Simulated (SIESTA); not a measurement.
## A self-consistent single point of ZnPd (P4/mmm, 2 atoms in the cell) with SIESTA

Method of the run: LDA PW92, numerical atomic orbitals DZP, PseudoDojo LDA standard norm-conserving potentials (rewritten from UPF to PSML) (SIESTA 5.4.2).

Input as run:

```
# files in the folder: Zn.psml Pd.psml (PseudoDojo LDA standard)
SystemName  ZnPd
SystemLabel ZnPd

NumberOfAtoms                2
NumberOfSpecies              2
%block ChemicalSpeciesLabel
  1 30 Zn
  2 46 Pd
%endblock ChemicalSpeciesLabel
LatticeConstant              1.0 Ang
%block LatticeVectors
     2.942820000    0.000000000    0.000000000
     0.000000000    2.942820000    0.000000000
     0.000000000    0.000000000    3.409069000
%endblock LatticeVectors
AtomicCoordinatesFormat      Ang
%block AtomicCoordinatesAndAtomicSpecies
     1.471410000    1.471410000    1.704534500  1
     0.000000000    0.000000000    0.000000000  2
%endblock AtomicCoordinatesAndAtomicSpecies

XC.functional                LDA
XC.authors                   PW92
PAO.BasisSize                DZP
PAO.EnergyShift              0.005 Ry
MeshCutoff                   350 Ry
%block kgrid.MonkhorstPack
   15   0   0  0.0
    0  15   0  0.0
    0   0  13  0.0
%endblock kgrid.MonkhorstPack
OccupationFunction           MP
OccupationMPOrder            0
ElectronicTemperature        100.0 meV

MaxSCFIterations             150
SCF.Mixer.Method             Pulay
SCF.Mixer.Weight             0.1
SCF.Mixer.History            8
SCF.DM.Tolerance             1.0E-04
Diag.ParallelOverK           true
WriteForces                  true
```

The program printed (abridged):

```
reinit: Reading from file input.fdf

reinit: System Name: ZnPd
reinit: System Label: ZnPd

coor:   Atomic-coordinates input format  =     Cartesian coordinates
coor:                                          (in Angstroms)

siesta: Atomic coordinates (Bohr) and species
siesta:      2.78056   2.78056   3.22110  1        1
siesta:      0.00000   0.00000   0.00000  2        2

siesta: System type = bulk

initatomlists: Number of atoms, orbitals, and projectors:      2    38    36

siesta: ******************** Simulation parameters ****************************
redata: Spin configuration                          = none
redata: Time-Reversal Symmetry                      = T
redata: Number of Atomic Species                    =        2
redata: Mesh Cutoff                                 =   350.0000 Ry
redata: Net charge of the system                    =     0.0000 |e|
redata: Min. number of SCF Iter                     =        0
redata: Max. number of SCF Iter                     =      150
redata: SCF convergence failure will abort job
redata: SCF mix quantity                            = Hamiltonian
redata: Mix DM or H after convergence               =   F
redata: Recompute H after scf cycle                 =   F
redata: Mix DM in first SCF step                    =   T
redata: No kicks to SCF
redata: DM Mixing Weight for Kicks                  =     0.5000
redata: Require Harris convergence for SCF          =   F
redata: Harris energy tolerance for SCF             =     0.000100 eV
redata: Require DM convergence for SCF              =   T
redata: DM tolerance for SCF                        =     0.000100
redata: Require EDM convergence for SCF             =   F
redata: EDM tolerance for SCF                       =     0.001000 eV
redata: Require H convergence for SCF               =   T
redata: Hamiltonian tolerance for SCF               =     0.001000 eV
redata: Require (free) Energy convergence for SCF   =   F
redata: (free) Energy tolerance for SCF             =     0.000100 eV
redata: Using DFT-D3 dispersion                     =   F
redata: Using Saved Data (generic)                  =   F
redata: Method of Calculation                       = Diagonalization
redata: Electronic Temperature                      =  1160.4518 K
redata: Number of TDED substeps                     =        3
redata: Dynamics option                             = Single-point calculation
redata: Save all siesta data in one NC              =   F
redata: ***********************************************************************

%block SCF.Mixers
  Pulay
%endblock SCF.Mixers

%block SCF.Mixer.Pulay
  # Mixing method
  method pulay
  variant stable

  # Mixing options
  weight 0.1000
  weight.linear 0.1000
  history 8
%endblock SCF.Mixer.Pulay

DM_history_depth set to one: no extrapolation allowed by default for geometry relaxation
Size of DM history Fstack: 1
Total number of electrons:    38.000000
Total ionic charge:    38.000000

* ProcessorY, Blocksize:    1  39

* Orbital distribution balance (max,min):    38    38

 Kpoints in:         1560 . Kpoints trimmed:         1463

siesta: k-grid: Number of k-points = 1463
siesta: k-points from Monkhorst-Pack grid
siesta: k-cutoff (effective) =    22.071 Ang
siesta: k-point supercell and displacements
siesta: k-grid:    15     0     0      0.000
siesta: k-grid:     0    15     0      0.000
siesta: k-grid:     0     0    13      0.000

diag: Algorithm                                     = D&C
diag: Parallel over k                               =   F
diag: Use parallel 2D distribution                  =   F
diag: Parallel block-size                           = 39
diag: Parallel distribution                         =     1 x     1
diag: Used triangular part                          = Lower
diag: Absolute tolerance                            =  0.100E-15
diag: Orthogonalization factor                      =  0.100E-05
diag: Memory factor                                 =  1.0000

superc: Internal auxiliary supercell:     7 x     7 x     5  =     245
superc: Number of atoms, orbitals, and projectors:    490   9310   8820

                        Single-point calculation

superc: Internal auxiliary supercell:     7 x     7 x     5  =     245
superc: Number of atoms, orbitals, and projectors:    490   9310   8820

outcell: Unit cell vectors (Ang):
        2.942820    0.000000    0.000000
        0.000000    2.942820    0.000000
        0.000000    0.000000    3.409069

outcell: Cell vector modules (Ang)   :    2.942820    2.942820    3.409069
outcell: Cell angles (23,13,12) (deg):     90.0000     90.0000     90.0000
outcell: Cell volume (Ang**3)        :     29.5232
new_DM -- step:     1
Initializing Density Matrix...

Attempting to read DM from file... Failed...
DM filled with atomic data:

InitMesh: MESH = 36 x 36 x 40 = 51840
InitMesh: Mesh cutoff (required, used) =   350.000   380.496 Ry

stepf: Methfessel-Paxton step function
       Using Hermite-Gauss polynomials of order  0

        iscf     Eharris(eV)        E_KS(eV)     FreeEng(eV)     dDmax    Ef(eV) dHmax(eV)
   scf:    1    -9247.972397    -9322.022005    -9322.029701  1.232217 -2.287632 41.435286
   scf:    2    -9370.587443    -9351.026998    -9351.029918  0.629177 -3.456168 18.271872
   scf:    3    -9359.067173    -9355.974835    -9355.977788  0.242333 -3.232363  7.422120
   scf:    4    -9355.380360    -9355.687475    -9355.690716  0.035480 -3.239264  8.712813
   scf:    5    -9356.766130    -9356.608679    -9356.611323  0.320999 -3.410665  1.553523
   scf:    6    -9356.648495    -9356.630253    -9356.632914  0.027220 -3.402213  0.821336
   scf:    7    -9356.645949    -9356.640482    -9356.643183  0.036721 -3.415199  0.061102
   scf:    8    -9356.639287    -9356.639984    -9356.642679  0.004984 -3.412972  0.199336
   scf:    9    -9356.640865    -9356.640521    -9356.643220  0.005732 -3.415015  0.051156
   scf:   10    -9356.640570    -9356.640556    -9356.643257  0.001476 -3.416019  0.006542
   scf:   11    -9356.640557    -9356.640557    -9356.643258  0.000292 -3.415735  0.000432
   scf:   12    -9356.640557    -9356.640557    -9356.643258  0.000040 -3.415723  0.000618

SCF Convergence by DM+H criterion
max |DM_out - DM_in|         :     0.0000404317
max |H_out - H_in|      (eV) :     0.0006180815
SCF cycle converged after 12 iterations

Using DM_out to compute the final energy and forces

siesta: E_KS(eV) =            -9356.6406

siesta: E_KS - E_eggbox =     -9356.6406

siesta: Atomic forces (eV/Ang):
     1    0.000000    0.000000    0.000000
     2   -0.000000    0.000000   -0.000000
   Tot   -0.000000    0.000000    0.000000
   Max    0.000000
   Res    0.000000    sqrt( Sum f_i^2 / 3N )
   Max    0.000000    constrained

Stress tensor Voigt[x,y,z,yz,xz,xy] (kbar):      185.18      185.18      169.48       -0.00       -0.00        0.00
(Free)E + p*V (eV/cell)    -9359.9591
Target enthalpy (eV/cell)    -9356.6433

siesta: Program's energy decomposition (eV):
siesta: Ebs     =     -1450.255930
siesta: Eions   =     11442.594660
siesta: Ena     =       763.474392
siesta: Ekin    =      3736.798684
siesta: Enl     =     -1283.183191
siesta: Eso     =         0.000000
siesta: Edftu   =         0.000000
siesta: DEna    =        25.598746
siesta: DUscf   =         3.163574
siesta: DUext   =         0.000000
siesta: Ex      =     -1070.659511
siesta: Ec      =       -89.238591
siesta: Exc     =     -1159.898103
siesta: Eharris =     -9356.640557
siesta: Etot    =     -9356.640557
siesta: FreeEng =     -9356.643258

siesta: Stress tensor (static) (eV/Ang**3):
siesta:     0.115583    0.000000   -0.000000
siesta:     0.000000    0.115583   -0.000000
siesta:    -0.000000   -0.000000    0.105778

siesta: Cell volume =         29.523184 Ang**3

siesta: Pressure (static):
siesta:                Solid            Molecule  Units
siesta:          -0.00122326         -0.00122326  Ry/Bohr**3
siesta:          -0.11231480         -0.11231480  eV/Ang**3
siesta:        -179.94814224       -179.94814224  kBar
```

The run converged in 12 iterations.

The starting cell comes from a database of computed structures (which also holds hypothetical and non-ambient phases and stackings), without a prior relaxation at this level. Its lattice was rescaled by a random factor within 2.5 % of one. Spin polarisation is off. Values carry the incompleteness of an atom-centred basis. With a pressure of about -18 GPa the cell is away from its equilibrium volume at this level.

Cost on one core of a shared machine: roughly 90 s.
